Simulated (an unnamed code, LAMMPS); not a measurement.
**How well does each level of theory give the bulk modulus of rock-salt FeO?**

Reference value: 179 ± 1 GPa (measured, 300 K, copied from a table, unchecked, parameter at 300 K and zero pressure of a thermodynamic fit to measurements, isothermal; as tabulated in BurnMan's mineral tables).

What do ionic model lewis1985a, ionic model pedone2006, ionic model teter-deng-du, r²SCAN give, and how far is each from the reference?


| level (code) | value (GPa) | cell (Å³/atom) | difference (%) |
|---|---|---|---|
| ionic model lewis1985a (rigid ions, LAMMPS) | 188 | 9.95 | +5.0 |
| ionic model pedone2006 (rigid ions, LAMMPS) | 145 | 9.93 | -19.0 |
| ionic model teter-deng-du (rigid ions, LAMMPS) | 158 | 10.34 | -11.7 |
| r²SCAN (unnamed code) | 178 | 9.82 | -0.6 |

The reference has no zero-point or thermal correction, while the calculations are for a static lattice, so the differences are not the levels' errors alone. A static lattice is as a rule stiffer than a warm one, by over a tenth in soft solids. Spin-polarised runs: r²SCAN (opposed moments, in a slightly rhombohedral cell, whereas FeO at 300 K is paramagnetic and cubic). The r²SCAN fit is less certain than its small difference suggests: fitting the pressures instead of the energies gives 175 GPa, and the pressure derivative of the modulus comes out unusually low (1.5 from energies, 0.3 from pressures), so the close agreement may be partly chance. Each level is taken at its own relaxed cell. The unnamed code's density-functional and Hartree–Fock values are scalar-relativistic unless marked +SOC, with PAW data made under PBE.

Empirical potentials (ionic model lewis1985a, ionic model pedone2006, ionic model teter-deng-du) are fitted to chosen data, which need not cover the solid at hand: agreement can be built in, and what lay outside the fit can be far off.

Differences are worked out from the printed values.

The unnamed code is a program for electronic structure.
